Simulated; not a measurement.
The parent structure is BaZrO3 in the cubic perovskite structure (space group Pm-3m, No. 221; a = 4.227 Å). Axes: x, y, z lie along the cube axes.

Method: PBE, PAW, cutoff 420 eV, spin-orbit coupling left out.

Strains are applied to the cell and any free atomic positions relax; under biaxial strain the out-of-plane vector relaxes too.

One change was made to it. Results:

The volume per atom shrinks by 0.10 Å³ to 15.01 Å³; the energy goes up by 0.7 meV/atom.

**Question.** Which of these changes matches the shifts?
A. biaxial strain −0.50 %, plane normal [111], relaxed out of plane
B. biaxial strain −1.50 %, plane normal [111], relaxed out of plane
C. biaxial strain −1.00 %, plane normal [111], relaxed out of plane

**Answer.** A, biaxial strain −0.50 %, plane normal [111], relaxed out of plane. For comparison, the energy relative to the base in the other runs: biaxial strain −1.50 %, plane normal [111], relaxed out of plane gives +6.2 meV/atom; biaxial strain −1.00 %, plane normal [111], relaxed out of plane gives +2.7 meV/atom.

Stability against distortions was not tested.
